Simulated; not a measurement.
```xyz
52
Lattice="11.2544 0.0000 0.0000 -5.6272 9.7466 0.0000 0.0000 0.0000 21.5000" Properties=species:S:1:pos:R:3 pbc="T T T"
Al     0.4393     1.7512     8.9822
Al    -0.3842     4.7047     9.3449
Al    -1.3607     7.7270     9.3449
Al     3.4695     0.9765     9.1426
Al     2.6242     3.9793     9.1628
Al     1.7449     7.0616     9.3449
Al     6.4961     0.2830     9.1628
Al     5.6272     3.2489     9.8408
Al     4.7381     6.2537     9.1426
Al     3.8910     9.2515     8.9822
Al     8.6740     2.5165     9.1426
Al     7.7613     5.4843     9.1628
Al    -4.3303     8.4906     8.9822
N      1.7374     0.4971     8.9790
N      0.8978     3.4936     8.9613
N      0.0000     6.4978     9.6317
N     -0.8580     9.4603     9.1172
N      3.8975     2.7056     9.4693
N      2.9946     5.7595     9.1172
N      2.1528     8.7774     8.9613
N      6.9626     2.0226     9.4693
N      6.0215     5.0185     9.4693
N      5.1890     7.9934     8.9790
N      9.9552     1.2561     8.9790
N     -2.1366     4.2734     9.1172
N     -3.0506     7.2223     8.9613
Al    -2.1577     8.7701    12.3574
Al     0.0000     6.4978    11.6592
Al     0.8689     9.4636    12.3372
Al     1.2969     1.2561    12.5178
Al     2.1341     4.2623    12.3372
Al     3.0468     7.2302    12.3574
Al     9.5182     0.4952    12.5178
Al     4.2665     2.0196    12.1551
Al     5.2430     5.0419    12.1551
Al     6.0665     7.9954    12.5178
Al     7.3722     2.6851    12.1551
Al    -3.0030     5.7673    12.3372
Al    -0.8891     3.4929    12.3574
N     -1.7297     7.0411    12.0307
N      0.3943     4.7282    12.0307
N      1.3354     7.7240    12.0307
N     -3.8898     9.2495    12.5210
N      2.5766     2.5243    12.5387
N      3.4906     5.4732    12.3828
N      4.3280     8.4905    12.5210
N      4.7692     0.2863    12.3828
N      5.6272     3.2489    11.8683
N      6.5250     6.2530    12.5387
N      7.7800     0.9693    12.5387
N      8.6218     3.9871    12.3828
N     -0.4382     1.7532    12.5210
```

Calculation: PBE+D3(BJ) (plane waves to 420 eV, PAW). No spin–orbit coupling; PBE gaps are too small against experiment. Its k-point mesh 3×3×1, Fermi–Dirac width 0.01 eV. A dipole correction is on.

**Question.** Name the layers and their stacking, and give its binding and gap.

**Answer.** 2 layers of AlN-ML, twisted by 32.2° (AlN-ML a predicted or substrate-bound sheet, here free).
- step of the vacuum level across the stack (top less bottom) = 0.00 eV
- interaction energy of the frozen layers = -50.7 meV/Å²
- bonding between the layers = chemical, by the spacing and the binding; the sheets are no longer the free ones
- interaction energy without the D3 term at this geometry = -25.9 meV/Å²
- PBE gap over the mesh and listed points off it = 2.34 eV
- valence and conduction edges under the vacuum level of the lower face = 5.24 and 2.90 eV
